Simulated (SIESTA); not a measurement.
SIESTA run on CsGeBr3 (P1, 5 atoms in the cell): self-consistent single point.

Level of theory: GGA PBEsol with spin-orbit coupling, numerical atomic orbitals DZP, PseudoDojo PBEsol fully relativistic norm-conserving potentials (rewritten from UPF to PSML) (SIESTA).

```
CsGeBr3
1.0
    5.53333     0.00000     0.00000
    0.00000     5.53333     0.00000
    0.00000     0.00000     5.53333
Cs Ge Br
1 1 3
Direct
  0.00177   0.00335   0.99887
  0.50376   0.48010   0.51087
  0.51306   0.52148   0.99795
  0.00450   0.51031   0.49196
  0.47691   0.98476   0.50035
```

Reference input (self-consistent single point, DFT, GGA PBEsol, numerical atomic orbitals DZP, PseudoDojo PBEsol standard norm-conserving potentials (rewritten from UPF to PSML)): XC.functional = GGA; XC.authors = PBEsol; potentials = PseudoDojo PBEsol standard; PAO.BasisSize = DZP; PAO.EnergyShift = 0.01 Ry; MeshCutoff = 300 Ry; kgrid.MonkhorstPack = 3 3 3; OccupationFunction = FD; ElectronicTemperature = 10 meV; MaxSCFIterations = 150; SCF.Mixer.Method = Broyden; SCF.Mixer.Weight = 0.2. This run's input differs from it in these lines:

```diff
@@ -1,2 +1,2 @@
-# files in the folder: Cs.psml Ge.psml Br.psml (PseudoDojo PBEsol standard)
+# files in the folder: Cs.psml Ge.psml Br.psml (PseudoDojo PBEsol fully relativistic)
 SystemName  CsGeBr3
@@ -38,2 +38,10 @@
 ElectronicTemperature        10.0 meV
+Spin                         spin-orbit
+%block DM.InitSpin
+  1 0.00 0.00 0.00
+  2 0.00 0.00 0.00
+  3 0.00 0.00 0.00
+  4 0.00 0.00 0.00
+  5 0.00 0.00 0.00
+%endblock DM.InitSpin
```

The program printed (abridged):

```
        iscf     Eharris(eV)        E_KS(eV)     FreeEng(eV)     dDmax    Ef(eV) dHmax(eV)
   scf:    1    -4353.010532    -4347.977019    -4347.977019  0.329530 -4.548678  4.636528
     spin moment: {S} , |S| = {    0.00000    0.00000   -0.00000 }     0.00000
   scf:    2    -4348.437519    -4348.220339    -4348.220339  0.020720 -3.479619  3.051004
     spin moment: {S} , |S| = {   -0.00000   -0.00000   -0.00000 }     0.00000
   scf:    3    -4348.470351    -4348.385851    -4348.385851  0.039553 -3.038312  0.343497
     spin moment: {S} , |S| = {   -0.00000   -0.00000    0.00000 }     0.00000
   [... lines left out ...]
     spin moment: {S} , |S| = {   -0.00000   -0.00000    0.00000 }     0.00000
   scf:    9    -4348.398394    -4348.398360    -4348.398360  0.000065 -3.241005  0.001531
     spin moment: {S} , |S| = {   -0.00000    0.00000   -0.00000 }     0.00000
   scf:   10    -4348.398366    -4348.398360    -4348.398360  0.000026 -3.241241  0.001149
     spin moment: {S} , |S| = {    0.00000    0.00000    0.00000 }     0.00000
   scf:   11    -4348.398364    -4348.398360    -4348.398360  0.000019 -3.241408  0.000878
     spin moment: {S} , |S| = {   -0.00000    0.00000    0.00000 }     0.00000
SCF Convergence by DM+H criterion
max |DM_out - DM_in|         :     0.0000189442
max |H_out - H_in|      (eV) :     0.0008781475
SCF cycle converged after 11 iterations

Using DM_out to compute the final energy and forces

siesta: E_KS(eV) =            -4348.3984

siesta: E_KS - E_eggbox =     -4348.3984

siesta: Atomic forces (eV/Ang):
     1   -0.022338    0.046181   -0.012094
     2   -0.014943    0.077834   -0.055344
     3   -0.053534   -0.205832    0.011738
     4   -0.074241   -0.145116    0.053979
     5    0.168368    0.227301    0.000596
   Tot    0.003311    0.000368   -0.001125
   Max    0.227301
   Res    0.105512    sqrt( Sum f_i^2 / 3N )
   Max    0.227301    constrained

Stress tensor Voigt[x,y,z,yz,xz,xy] (kbar):       14.37       14.34       13.55        0.79        0.03       -0.03
   [... lines left out ...]
siesta: FreeEng =     -4348.398360
siesta: Cell volume =        169.418064 Ang**3
siesta:         -14.08783717        -12.26331577  kBar
   [... lines left out ...]
     2    -0.335297   14.335297    0.000000   -0.000000   -0.000000    0.000000  Ge
     3     0.119959    6.880041    0.000000    0.000000    0.000000   -0.000000  Br
     4     0.119418    6.880582    0.000000   -0.000000   -0.000000    0.000000  Br
     5     0.115765    6.884235    0.000000   -0.000000    0.000000    0.000000  Br
 Total    -0.000000                0.000000   -0.000000    0.000000    0.000000
```

The run converged in 11 iterations. Against the reference run the pressure moves little (-1.36 to -1.41 GPa), the largest force moves little (0.282 to 0.283 eV/Å) and the gap on the mesh goes from 3.224 to 3.091 eV. Neither is the crystal's band gap: the 3 × 3 × 3 mesh misses the zone corner R, where cubic halide perovskites like this one have their band edges, so both values are far too large, and their difference isn't the effect of spin-orbit coupling on the true gap.

The starting cell comes from a database of computed structures (which also holds hypothetical and non-ambient phases and stackings), without a prior relaxation at this level. Its atoms were displaced at random from the sites of space group no. 221. Values carry the incompleteness of an atom-centred basis. The Mulliken charges that end the log (Ge negative, Br positive) have the wrong sign for a bromide: they reflect how the analysis shares out overlapping orbitals, not the real charge transfer. The basis of the alkali or alkaline-earth atoms may lack their empty d shell, which can raise the gap.

Cost on one core of a shared machine: roughly 40 s.
